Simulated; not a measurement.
Take CuI in the zinc blende structure (space group F-43m, No. 216; a = 5.8619 Å) as the base.

Calculations: LDA, PAW, 420 eV (no spin-orbit coupling).

Strains are applied to the cell and any free atomic positions relax.

One change was made to it. Results:

```csv
quantity,base,after
"valley order (the lowest conduction-band minima on the path, energy above the VBM, named in the base's zone)",Γ 1.22 eV; L along ⟨111⟩ 2.12 eV; X along ⟨100⟩ 2.41 eV,Γ 1.32 eV; L along ⟨111⟩ 2.14 eV; X along ⟨100⟩ 2.34 eV
energy relative to the base (free energy F),0 meV/atom,+4.2 meV/atom
```

Question: Which change produced these results?
(A) isotropic strain −2.00 %
(B) isotropic strain −0.50 %
(C) isotropic strain −1.00 %
(D) isotropic strain −1.50 %

Answer: C, isotropic strain −1.00 %. For comparison, the valley order in the other runs: isotropic strain −1.50 % gives Γ 1.36 eV; L along ⟨111⟩ 2.15 eV; X along ⟨100⟩ 2.30 eV; isotropic strain −2.00 % gives Γ 1.41 eV; L along ⟨111⟩ 2.16 eV; X along ⟨100⟩ 2.27 eV; isotropic strain −0.50 % gives Γ 1.27 eV; L along ⟨111⟩ 2.13 eV; X along ⟨100⟩ 2.37 eV.

Spin-orbit coupling, missing from the scalar runs, can matter with I. Whether these cells are dynamically stable was not tested. The final runs are not spin-polarised.
